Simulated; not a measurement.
Start of a relaxation of (InAs)7/(InSb)7 zinc blende (110) superlattice on InSb (the substrate's cell is 0.3 % off cubic on its mesh, so the two in-plane strains differ):

```yaml
crystal:
  lattice:
    - [4.69647, 0.00000, 0.00000]
    - [0.00000, 6.62475, 0.00000]
    - [0.00000, 0.00000, 31.02079]
  atoms:
    - { symbol: In, position: [0.00000, 0.00000, 0.00000] }
    - { symbol: As, position: [0.50000, 0.25000, 0.00000] }
    - { symbol: In, position: [0.50000, 0.50000, 0.06716] }
    - { symbol: As, position: [0.00000, 0.75000, 0.06716] }
    - { symbol: In, position: [0.00000, 0.00000, 0.13432] }
    - { symbol: As, position: [0.50000, 0.25000, 0.13432] }
    - { symbol: In, position: [0.50000, 0.50000, 0.20148] }
    - { symbol: As, position: [0.00000, 0.75000, 0.20148] }
    - { symbol: In, position: [0.00000, 0.00000, 0.26863] }
    - { symbol: As, position: [0.50000, 0.25000, 0.26863] }
    - { symbol: In, position: [0.50000, 0.50000, 0.33579] }
    - { symbol: As, position: [0.00000, 0.75000, 0.33579] }
    - { symbol: In, position: [0.00000, 0.00000, 0.40295] }
    - { symbol: As, position: [0.50000, 0.25000, 0.40295] }
    - { symbol: In, position: [0.50000, 0.50000, 0.47438] }
    - { symbol: Sb, position: [0.00000, 0.75000, 0.47438] }
    - { symbol: In, position: [0.00000, 0.00000, 0.55008] }
    - { symbol: Sb, position: [0.50000, 0.25000, 0.55008] }
    - { symbol: In, position: [0.50000, 0.50000, 0.62578] }
    - { symbol: Sb, position: [0.00000, 0.75000, 0.62578] }
    - { symbol: In, position: [0.00000, 0.00000, 0.70148] }
    - { symbol: Sb, position: [0.50000, 0.25000, 0.70148] }
    - { symbol: In, position: [0.50000, 0.50000, 0.77717] }
    - { symbol: Sb, position: [0.00000, 0.75000, 0.77717] }
    - { symbol: In, position: [0.00000, 0.00000, 0.85287] }
    - { symbol: Sb, position: [0.50000, 0.25000, 0.85287] }
    - { symbol: In, position: [0.50000, 0.50000, 0.92857] }
    - { symbol: Sb, position: [0.00000, 0.75000, 0.92857] }
```

Level of theory: PBE (plane waves to 420 eV, PAW). No spin–orbit coupling. Its k-point mesh 7×5×1, Fermi–Dirac width 0.01 eV.

Held fixed: cell quantities a, b, angles; free forces relaxed under 0.02 eV/Å.

Problem. What does it relax into, and how much energy is released?

Solution. The energy falls by 0.276 eV, and the end has space group Pmm2, which the start had and the run cannot lower.

```yaml
crystal:
  lattice:
    - [4.69647, 0.00000, 0.00000]
    - [0.00000, 6.62475, 0.00000]
    - [0.00000, 0.00000, 31.20352]
  atoms:
    - { symbol: In, position: [0.00000, 0.01713, 0.99995] }
    - { symbol: As, position: [0.50000, 0.24840, 0.99906] }
    - { symbol: In, position: [0.50000, 0.51443, 0.06597] }
    - { symbol: As, position: [0.00000, 0.75171, 0.06639] }
    - { symbol: In, position: [0.00000, 0.01282, 0.13399] }
    - { symbol: As, position: [0.50000, 0.25224, 0.13358] }
    - { symbol: In, position: [0.50000, 0.51219, 0.20148] }
    - { symbol: As, position: [0.00000, 0.75172, 0.20148] }
    - { symbol: In, position: [0.00000, 0.01282, 0.26896] }
    - { symbol: As, position: [0.50000, 0.25224, 0.26937] }
    - { symbol: In, position: [0.50000, 0.51443, 0.33698] }
    - { symbol: As, position: [0.00000, 0.75171, 0.33656] }
    - { symbol: In, position: [0.00000, 0.01713, 0.40300] }
    - { symbol: As, position: [0.50000, 0.24840, 0.40389] }
    - { symbol: In, position: [0.50000, 0.48942, 0.47392] }
    - { symbol: Sb, position: [0.00000, 0.74498, 0.47556] }
    - { symbol: In, position: [0.00000, 0.99146, 0.55123] }
    - { symbol: Sb, position: [0.50000, 0.24318, 0.55037] }
    - { symbol: In, position: [0.50000, 0.49202, 0.62589] }
    - { symbol: Sb, position: [0.00000, 0.74227, 0.62644] }
    - { symbol: In, position: [0.00000, 0.99298, 0.70148] }
    - { symbol: Sb, position: [0.50000, 0.24299, 0.70148] }
    - { symbol: In, position: [0.50000, 0.49202, 0.77706] }
    - { symbol: Sb, position: [0.00000, 0.74227, 0.77651] }
    - { symbol: In, position: [0.00000, 0.99146, 0.85173] }
    - { symbol: Sb, position: [0.50000, 0.24318, 0.85258] }
    - { symbol: In, position: [0.50000, 0.48942, 0.92903] }
    - { symbol: Sb, position: [0.00000, 0.74498, 0.92739] }
```
